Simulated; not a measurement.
Consider this model of amorphous Ga28O42.

```
Ga2O3
1.0
    9.68578     0.00000     0.00000
    0.00000     9.68578     0.00000
    0.00000     0.00000     9.68578
Ga O
28 42
Direct
  0.96385   0.14290   0.56079
  0.54973   0.39323   0.87872
  0.79735   0.11075   0.88891
  0.15505   0.13257   0.89015
  0.76579   0.35518   0.11461
  0.28080   0.89002   0.17188
  0.78572   0.37731   0.66645
  0.29440   0.63199   0.96560
  0.62680   0.69105   0.55651
  0.09991   0.39934   0.79633
  0.42045   0.38629   0.15259
  0.90138   0.85192   0.38007
  0.34181   0.51203   0.63241
  0.64660   0.94576   0.14684
  0.71988   0.64542   0.23800
  0.43433   0.12761   0.33986
  0.82831   0.86415   0.69800
  0.61374   0.39576   0.40948
  0.03813   0.86407   0.98734
  0.40615   0.67604   0.33728
  0.21117   0.92183   0.51274
  0.17581   0.33263   0.34537
  0.60816   0.76218   0.90143
  0.31698   0.21796   0.63916
  0.32896   0.91386   0.81056
  0.02810   0.58174   0.16551
  0.85315   0.58783   0.88602
  0.95544   0.09344   0.21138
  0.89194   0.77610   0.86516
  0.38965   0.46880   0.98537
  0.82648   0.76345   0.53486
  0.27186   0.82550   0.36171
  0.31674   0.24552   0.23462
  0.03868   0.20128   0.34527
  0.42345   0.65587   0.54276
  0.79650   0.98076   0.27265
  0.84714   0.18941   0.08303
  0.19931   0.86135   0.68745
  0.02062   0.96714   0.48399
  0.98700   0.03694   0.91688
  0.93101   0.48104   0.74834
  0.32754   0.08145   0.49758
  0.58575   0.21336   0.40304
  0.16039   0.50053   0.26336
  0.06285   0.93079   0.17985
  0.71873   0.28644   0.82546
  0.44373   0.36168   0.71407
  0.21832   0.55014   0.77485
  0.66402   0.49604   0.56753
  0.35521   0.71269   0.14474
  0.63883   0.81003   0.71367
  0.90639   0.69750   0.26371
  0.88603   0.50044   0.05397
  0.26113   0.37064   0.51860
  0.74249   0.45733   0.27618
  0.10817   0.21648   0.69115
  0.85216   0.28675   0.52088
  0.10584   0.67803   0.01358
  0.46501   0.48796   0.30975
  0.33777   0.10709   0.80129
  0.83648   0.05236   0.69587
  0.23089   0.94574   0.98258
  0.66503   0.98202   0.95657
  0.65926   0.56706   0.87048
  0.41695   0.75723   0.87288
  0.60181   0.73346   0.36378
  0.65987   0.75463   0.09178
  0.58358   0.31862   0.06334
  0.13113   0.30664   0.95763
  0.46357   0.98839   0.20893
```

Methods: PBE, scalar-relativistic without spin-orbit coupling; r2SCAN, scalar-relativistic without spin-orbit coupling; HSE06, scalar-relativistic without spin-orbit coupling; PBE0, scalar-relativistic without spin-orbit coupling. Neutral PBE cell, which sets geometry, pressure and energy: sampling: a 2×2×2 Γ-centred mesh; Fermi-Dirac width 0.02 eV; no spin polarisation. Exact exchange is cut at the faces of this 10 Å cell, which leaves hybrid gaps a finite-size error.

Preparation: random packing, a CHGNet melt and quench, and a DFT relaxation. O atoms were pushed apart during the dynamics, to hinder bonds among them. The hot cell started wider than the set density and was brought back towards it in steps. It is the lowest in DFT energy of 2 quenches. It is a model cell: composition and starting density were chosen by hand, and all elements were melted together. No dispersion term was used. The simulated quench is rapid and tends to freeze in more defects than a deposited or slowly cooled glass has. A cell of this size samples the disorder only roughly. The volume was free in the relaxation, at fixed shape.

Q: Give the pressure, the energy against reference phases and the spacing of the highest filled and lowest empty levels.

A: 
| Property | Value |
|---|---|
| Pressure on a 2×2×2 Γ-centred mesh | 0.06 GPa |
| Largest force and stress component on that mesh (the relaxation ran on the zone centre alone) | 0.04 eV/Å and 2.2 GPa |
| Energy relative to beta Ga2O3 (lowest mix at this level among the phases computed, not always the ambient ones) | 148 meV/atom |
| Level gap on a 2×2×2 Γ-centred mesh (PBE) | 1.50 eV |
| Level gap at the zone centre (PBE) | 1.51 eV |
| Level gap at the zone centre (r2SCAN) | 2.02 eV |
| Level gap at the zone centre (HSE06) | 3.16 eV |
| Level gap at the zone centre (PBE0) | 3.90 eV |
| Distance between the nearest levels spread over more than a fifth of the atoms or a third of the atoms of their main element (six at least) (PBE, zone centre) | 2.04 eV |

Q: At PBE and the zone centre, how localised are the states just below and above the Fermi level (participation number: the atoms over which a state spreads)?

A: The highest filled state is spread over 3.0 atoms' worth, largest on O57, with weights by element (charge in smoothed Voronoi cells) O 0.94, Ga 0.06. The lowest empty state is spread over 66.0 atoms' worth, largest on Ga6, with weights by element (charge in smoothed Voronoi cells) O 0.53, Ga 0.47.

At PBE the levels at the filled edge of the gap are localised (band-tail or defect states), and the nearest spread-out levels lie 2.0 eV apart at the zone centre.

Bonds are counted up to Ga-Ga 2.68 Å, Ga-O 2.38 Å, O-O 1.58 Å. Two cations that share two anions don't count as bonded, nor two that share one unless they lie closer than Ga-Ga 2.61 Å.

Added carriers, by PBE, scalar-relativistic without spin-orbit coupling on the zone centre alone. Charged cells keep the cell fixed and stand in a uniform background, with no image correction, at a width of 0.01 eV; where the count is odd the moment is locked at 1 μB, unless the neutral cell bore moments. Each starts from the undistorted neutral geometry alone. PBE's self-interaction favours spread-out carriers, so it can miss traps that a hybrid finds.

Q: What happens at PBE when the cell takes an extra electron and the atoms relax?

A: Relaxation lowers the charged cell by 0.01 eV. The largest moves are O51 0.02 Å, O32 0.02 Å, O43 0.01 Å, O38 0.01 Å. The level that holds the added charge spreads over 66.0 atoms' worth, most on Ga6 (weight 0.03): a carrier spread over the cell. No bond crosses its cut-off with a change of over 0.15 Å (metal-metal contacts aside). Made neutral again at that geometry, the cell lies +0.01 eV from the neutral start.

Q: What happens at PBE when the cell takes a hole and the atoms relax?

A: Relaxation lowers the charged cell by 0.20 eV. The largest moves are O57 0.39 Å, O61 0.20 Å, Ga1 0.17 Å, O34 0.15 Å. The level that was emptied spreads over 4.2 atoms' worth, most on O61 (weight 0.35): a localised (trapped) carrier, which neighbours of that atom can share. No bond crosses its cut-off with a change of over 0.15 Å (metal-metal contacts aside). Made neutral again at that geometry, the cell lies +0.70 eV from the neutral start (a closed shell was imposed there, with levels 0.37 eV apart, so this is an upper bound).
